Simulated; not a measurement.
## CdS, response to strain

Base system: CdS in the zinc blende structure (space group F-43m, No. 216; a = 5.878 Å, relaxed at the level below).

Strains are applied to the cell and any free atomic positions relax.

Calculations: plane-wave PAW DFT at the r2SCAN level (unnamed code 500 eV), no SOC.

Candidates:
(a) isotropic strain +2.50 %
(b) isotropic strain +1.00 %
(c) isotropic strain +2.00 %
(d) isotropic strain +3.00 %
(e) isotropic strain +1.50 %

Notes on the quantities. energy relative to the base: free energy F.

### Question
Order them by energy relative to the base, lowest first, and estimate this energy for each in meV/atom.

### Answer
(b) isotropic strain +1.00 % (+4.2 meV/atom), (e) isotropic strain +1.50 % (+9.2 meV/atom), (c) isotropic strain +2.00 % (+16 meV/atom), (a) isotropic strain +2.50 % (+25 meV/atom), (d) isotropic strain +3.00 % (+35 meV/atom)

No phonon test of stability was made.
